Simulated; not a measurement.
Structure of amorphous Si₂₄O₃₆N₈ (periodic cell): The frame is taken from the quench, at a set temperature of 300 K (mean kinetic temperature of the stretch 335 K), run with the CHGNet potential and a short-range wall. O and N atoms were pushed apart under 1.9 Å during the dynamics, to hinder bonds among them. The volume is set by the preparation, not predicted. It is a model cell: composition and starting density were chosen by hand, and all elements were melted together. The stretch lasted under a few ps.

```
N2O9Si6
1.0
    9.60930     0.00000     0.00000
    0.00000     9.60930     0.00000
    0.00000     0.00000     9.60930
Si O N
24 36 8
Direct
  0.58131   0.74808   0.33426
  0.80357   0.74430   0.15748
  0.52245   0.34476   0.19011
  0.94672   0.96472   0.98247
  0.32734   0.59192   0.19524
  0.78730   0.51481   0.50451
  0.54704   0.35191   0.48991
  0.64118   0.07167   0.45675
  0.74862   0.14235   0.16258
  0.47399   0.85695   0.77177
  0.11378   0.55363   0.43964
  0.04345   0.20592   0.18051
  0.36588   0.11889   0.60675
  0.69482   0.84628   0.57385
  0.84029   0.42526   0.08761
  0.43506   0.41824   0.92783
  0.34862   0.13544   0.06139
  0.96698   0.80298   0.44047
  0.55802   0.91144   0.05233
  0.07235   0.10897   0.48703
  0.74349   0.40523   0.79761
  0.84126   0.11282   0.70573
  0.26261   0.84075   0.99122
  0.30353   0.41418   0.66163
  0.17737   0.47356   0.57647
  0.05348   0.20027   0.34671
  0.99116   0.96710   0.44699
  0.42693   0.67488   0.30606
  0.68880   0.61798   0.40802
  0.58970   0.45131   0.85655
  0.18425   0.15691   0.10211
  0.74189   0.24068   0.74626
  0.84560   0.75455   0.55829
  0.43829   0.19513   0.20050
  0.82448   0.58596   0.12412
  0.59415   0.87073   0.89204
  0.29320   0.24777   0.69346
  0.42509   0.00315   0.71228
  0.90070   0.01188   0.83168
  0.24944   0.70947   0.10128
  0.46032   0.45733   0.59722
  0.99238   0.16437   0.62777
  0.63175   0.06695   0.05314
  0.40658   0.24678   0.93656
  0.79270   0.52177   0.68008
  0.23520   0.06383   0.51903
  0.94624   0.50573   0.43663
  0.30860   0.47299   0.82688
  0.85911   0.82618   0.02489
  0.98593   0.36731   0.15233
  0.11201   0.72547   0.46347
  0.11442   0.91393   0.96828
  0.32904   0.78949   0.83903
  0.20966   0.52006   0.30439
  0.86248   0.40365   0.91907
  0.71719   0.35487   0.49074
  0.56913   0.76055   0.66373
  0.49764   0.41013   0.33968
  0.90058   0.78001   0.28640
  0.73892   0.10446   0.32330
  0.73978   0.01639   0.60372
  0.69812   0.31825   0.13882
  0.92319   0.09273   0.11325
  0.63002   0.79707   0.16663
  0.38053   0.95993   0.04911
  0.50601   0.17424   0.50374
  0.59690   0.89142   0.42685
  0.42789   0.47939   0.09655
```

All values below come from PBE, scalar-relativistic without spin-orbit coupling (plane waves to 420 eV, PAW). Sampling: the zone centre alone; Fermi-Dirac width 0.02 eV; no spin polarisation.

Task: What static pressure (without the ions' kinetic part) does the frame have on this sampling and cutoff?

Result: 0.59 GPa

Task: Predict the force on each atom.

Result: 
```csv
atom,Fx,Fy,Fz
Si1,-1.71,-2.16,-1.16
Si2,-0.51,1.13,-1.02
Si3,-0.13,0.45,-1.27
Si4,1.55,-0.51,1.40
Si5,0.12,0.16,1.19
Si6,1.20,0.19,0.78
Si7,-1.20,-0.02,-0.02
Si8,0.34,-2.85,0.41
Si9,-0.31,-0.18,-3.04
Si10,0.40,-1.91,0.91
Si11,-0.51,-0.09,0.15
Si12,-0.21,0.52,-1.12
Si13,0.24,0.60,0.18
Si14,-0.18,-0.88,0.71
Si15,-0.22,-1.09,-0.58
Si16,-0.50,-0.24,-0.65
Si17,0.94,1.72,0.87
Si18,-1.44,1.14,-0.02
Si19,0.53,1.44,-0.75
Si20,-0.26,-1.18,0.68
Si21,0.23,0.21,0.02
Si22,2.26,-0.37,0.24
Si23,-0.36,-0.96,-0.57
Si24,1.85,0.46,2.91
O25,-0.90,0.66,-0.98
O26,0.75,0.52,1.19
O27,0.28,-0.30,0.12
O28,0.94,0.93,0.75
O29,-1.53,0.85,-0.76
O30,-0.30,-0.51,0.43
O31,0.74,0.63,-0.30
O32,-0.14,1.26,0.57
O33,-0.06,1.07,-0.07
O34,-0.21,0.13,-0.77
O35,-0.41,-1.65,-0.07
O36,-0.58,-0.53,-0.03
O37,0.62,-0.12,-1.32
O38,-0.22,0.87,-0.65
O39,-0.78,1.05,-1.22
O40,-0.08,0.08,-0.72
O41,-0.28,-1.54,-0.53
O42,-0.85,0.28,-0.20
O43,1.79,-0.04,1.85
O44,-0.17,-0.95,1.23
O45,-0.43,-0.67,-0.72
O46,-1.02,-0.18,-1.02
O47,0.24,0.25,0.05
O48,0.25,0.35,-0.99
O49,0.83,1.07,-1.27
O50,0.45,-0.87,0.21
O51,0.52,-1.48,0.15
O52,-1.39,0.38,0.11
O53,0.47,-0.25,0.02
O54,-0.06,0.01,-0.69
O55,-0.45,0.61,0.21
O56,-0.16,0.90,-0.26
O57,0.49,0.87,-0.17
O58,0.29,0.01,1.25
O59,0.49,0.14,1.00
O60,-0.48,0.38,1.14
N61,-1.12,-0.35,-1.19
N62,0.24,0.21,0.47
N63,-1.85,0.07,-0.42
N64,0.80,-1.13,0.86
N65,0.67,0.28,0.71
N66,-0.48,1.23,0.40
N67,0.53,1.02,1.60
N68,0.45,-1.14,-0.24
```
(forces in eV/Å)
